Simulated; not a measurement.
**A computed series for PbI2: thickness series**

Consider PbI₂ in the CdI2 type structure (space group P-3m1, No. 164; a = 4.560 Å, c = 7.056 Å).

Free-standing slabs (3 atom(s) a layer) normal to the stacking axis with 15 Å of vacuum; in-plane cell relaxed.

The values are results of r2SCAN+rVV10, PAW, 500 eV (no SOC), earlier PAW set, not measurements.

Q: Only one of these has a direct gap. Which?
A) 2 layers
B) 1 layer
C) 4 layers

A: C, 4 layers. Computed: 1 layer: indirect, K–Γ (67 % along) → Γ; 4 layers: direct at Γ; 2 layers: indirect, K–Γ (83 % along) → Γ

With I and Pb present, leaving out spin-orbit coupling can change the band edges. No phonon test of stability was made.
